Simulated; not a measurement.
CuI under load (space group P6_3mc), PBEsol with spin-orbit coupling, rigid bands run with an electronic-structure code. Condition of this run: uniaxial stress zz = 2 GPa (compression positive) (the target of the relaxation). Band gap 1.13 eV, N_c = 1.43e18 cm⁻³ and N_v = 2.22e19 cm⁻³ at 300 K, conductivity masses along z (a = (4.22, 0.00, 0.00) Å; b = (-2.11, 3.66, 0.00) Å; c = (0.00, 0.00, 6.70) Å) of 0.151 mₑ (electrons) and 0.980 mₑ (holes). Take k_BT = 0.02585 eV.

Question: What thermal injection velocity √(2k_BT/πm) limits a ballistic channel along the direction named?

Answer: 1.38e7 cm/s for electrons and 5.43e6 cm/s for holes, a ratio of √(m_h/m_e) = 2.55, for dilute carriers.

Question: What built-in voltage has an abrupt junction with N_A = 1e16 and N_D = 1e17 cm⁻³, all dopants ionised?

Answer: V_bi = E_g/e − (k_BT/e) ln(N_c N_v/(N_A N_D)) = 1.13 − 0.02585 × 10.37 = 0.86 V, for the computed gap.

Question: A film of it is 8 nm thick, with its normal along the direction named. Estimate the confinement energies in an infinite well.

Answer: ħ²π²/(2m t²) = 0.376 eV·nm²/(m/mₑ × t²) gives 38.9 meV for electrons and 6.00 meV for holes, so the gap would widen to about 1.17 eV. Finite barriers and nonparabolic bands lower this, and with several valleys or bands the heaviest mass along the normal sets the lowest level, not this average.

Rigid bands with the computed gap; masses take one relaxation time for all states.
